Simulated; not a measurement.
Worked example: self-consistent single point of ZnGeN₂ (Pna2_1, 16 atoms in the cell) in the unnamed code.

Level of theory: PBE with spin-orbit coupling, PAW files (plane waves; the unnamed code).

```yaml
crystal:
  lattice:
    - [5.49751, 0.00000, 0.00000]
    - [0.00000, 6.48806, 0.00000]
    - [0.00000, 0.00000, 5.23590]
  atoms:
    - { symbol: Zn, position: [0.58333, 0.87544, 0.99931] }
    - { symbol: Zn, position: [0.41667, 0.12456, 0.49931] }
    - { symbol: Zn, position: [0.91667, 0.37544, 0.49931] }
    - { symbol: Zn, position: [0.08333, 0.62456, 0.99931] }
    - { symbol: Ge, position: [0.07680, 0.12541, 0.00026] }
    - { symbol: Ge, position: [0.92320, 0.87459, 0.50026] }
    - { symbol: Ge, position: [0.42320, 0.62541, 0.50026] }
    - { symbol: Ge, position: [0.57680, 0.37459, 0.00026] }
    - { symbol: N, position: [0.59769, 0.85963, 0.39243] }
    - { symbol: N, position: [0.40231, 0.14037, 0.89243] }
    - { symbol: N, position: [0.90231, 0.35963, 0.89243] }
    - { symbol: N, position: [0.09769, 0.64037, 0.39243] }
    - { symbol: N, position: [0.56613, 0.39008, 0.35900] }
    - { symbol: N, position: [0.43387, 0.60992, 0.85900] }
    - { symbol: N, position: [0.93387, 0.89008, 0.85900] }
    - { symbol: N, position: [0.06613, 0.10992, 0.35900] }
```

Reference input (self-consistent single point, DFT, PBE, plane waves, PAW files): kpoints.mp_grid.grid = 3 3 3; hamiltonian.xc = pbe; hamiltonian.pseudopotentials = {kind: paw} (the program's default PAW files); scf.occupations.method = fixed. This run's input differs from it in these lines:

Unnamed-code input:
```diff
@@ -26,3 +26,6 @@
   xc: pbe
-  pseudopotentials: { paw: { folder: ./paw }, kind: paw }
+  pseudopotentials: { paw: { folder: ./paw }, kind: paw_fr }
+magnetization:
+  noncollinear: true
+  spin_orbit: true
 scf:
```

Log, with long lists cut:

```
SCF iter   1: F=—  HF=-33536.614826 eV  |F-HF|=—  |Δ(HF+E_count)|=         —  Δρ=1.04e-1  dr2=1.92e1  dr2_m=0.00e0 (ungated)  ethr=3.10e-3  |M|=0.00e0 ∫|m|=0.00e0 μB  |m|>n=0.0e0 m-floor=0.0e0 τ_xc=0.0e0  β_m=0.30  ⟨swp⟩=4.8  Hψ=5876  notcnv=0  defer=220
all-band conjugate gradients solve this SCF's bands
preconditioner: auto → Resta (q_TF=auto, 2.613 Å⁻¹)
spin=Noncollinear: Resta preconditioning applied to the charge; magnetization (m_x, m_y, m_z) channels mix plain (no charge-response kernel on spin).
   [... lines left out ...]
SCF iter  10: F=—  HF=-33531.422055 eV  |F-HF|=—  |Δ(HF+E_count)|=   8.01e-7  Δρ=1.39e-5  dr2=3.37e-7  dr2_m=0.00e0 (ungated)  ethr=7.66e-10  |M|=0.00e0 ∫|m|=0.00e0 μB  |m|>n=0.0e0 m-floor=0.0e0 τ_xc=0.0e0  β_m=0.92  ⟨swp⟩=2.0  Hψ=2024  notcnv=0  defer=218
SCF iter  11: F=-33531.422055 eV  HF=-33531.422055 eV  |F-HF|=4.77e-8  |Δ(HF+E_count)|=   8.88e-9  Δρ=6.64e-6  dr2=8.72e-8  dr2_m=0.00e0 (ungated)  ethr=6.94e-11  |M|=0.00e0 ∫|m|=0.00e0 μB  |m|>n=0.0e0 m-floor=0.0e0 τ_xc=0.0e0  ⟨swp⟩=12.8  Hψ=8318  notcnv=0
SCF 1 converged in 11 iterations: F = -33531.422055 eV  dr2 = 8.72e-8
Magnetization: |M| = 0.0000 μB,  M = (+0.0000, +0.0000, +0.0000) μB
Absolute magnetization: 0.0000 μB (∫|m|)
  site 0: m = (+0.0000, +0.0000, +0.0000) μB, |m| = 0.0000 μB  (R = 0.84 Å)
  site 1: m = (+0.0000, +0.0000, +0.0000) μB, |m| = 0.0000 μB  (R = 0.84 Å)
  site 2: m = (+0.0000, +0.0000, +0.0000) μB, |m| = 0.0000 μB  (R = 0.84 Å)
  site 3: m = (+0.0000, +0.0000, +0.0000) μB, |m| = 0.0000 μB  (R = 0.84 Å)
  site 4: m = (+0.0000, +0.0000, +0.0000) μB, |m| = 0.0000 μB  (R = 0.77 Å)
  site 5: m = (+0.0000, +0.0000, +0.0000) μB, |m| = 0.0000 μB  (R = 0.77 Å)
  site 6: m = (+0.0000, +0.0000, +0.0000) μB, |m| = 0.0000 μB  (R = 0.77 Å)
  site 7: m = (+0.0000, +0.0000, +0.0000) μB, |m| = 0.0000 μB  (R = 0.77 Å)
   [... lines left out ...]
Free energy (F): -33531.422055 eV
Fermi energy:    9.336275 eV
   [... lines left out ...]
  atom  16  N      0.03228363     0.06711484     0.04742981
--- Stress (GPa, compression-positive) ---
        0.943531      -0.000000      -0.000000
       -0.000000       0.858993      -0.000000
       -0.000000      -0.000000       1.074910
  P = ⅓ Tr σ = 0.9591 GPa (9.591 kbar)
  The stress holds the Pulay correction. Without it, at fixed plane waves, as pw.x and ABINIT print it: P = 0.5942 GPa
```

The run converged in 11 iterations. Against the reference run the pressure hardly changes (0.98 to 0.96 GPa), the largest force stays at 0.088 eV/Å and the gap on the mesh stays at 1.702 eV.

The starting cell comes from a database of computed structures (which also holds hypothetical and non-ambient phases and stackings), without a prior relaxation at this level. Its lattice was rescaled by a random factor within 2.5 % of one. The unnamed code's pressure includes its estimate of the finite-basis (Pulay) stress.

Cost on one core of a shared machine: roughly 2 min.
